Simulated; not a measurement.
Start from PbS in the rock salt structure (space group Fm-3m, No. 225; a = 5.903 Å). Axes: x, y, z lie along the cube axes.

The values are results of PBEsol/PAW, no spin-orbit coupling, not measurements.

Base values:

| Item | Result |
|---|---|
| Electron mass | 0.070 mₑ along k, 0.15 mₑ across (at L) |
| Band gap | 0.19 eV |

Perturbation: tensile biaxial strain of 0.47 % in the plane normal to [110], as in epitaxy on a mismatched substrate; the out-of-plane cell vector and the atoms relax.

Task: What happens to the electron mass?

Result: The electron mass goes from 0.070 mₑ along k, 0.15 mₑ across (at L) to 0.077 mₑ along k, 0.15 mₑ across (at R).

Task: What does the calculation give for the hole mass after the change?

Result: The hole mass amounts to 0.084 mₑ along k, 0.11 mₑ across (at S).

Task: How does this affect the out-of-plane strain?

Result: The out-of-plane strain is -0.35 %.

Task: Predict the new energy relative to the base.

Result: The energy grows by 0.4 meV/atom.

Task: Estimate the effect on the band gap.

Result: The band gap falls by 0.017 eV (0.19 eV → 0.18 eV).

A biaxial case was relaxed in a doubled cell and then solved in the primitive one. Spin-orbit coupling, missing from the scalar runs, can matter with Pb. Masses are band curvatures over ±0.01 Å⁻¹ around the edge. Along k means along the line from Γ to the band edge. Stability against distortions was not tested. The zero or small gap of PbS can change with the level of theory.
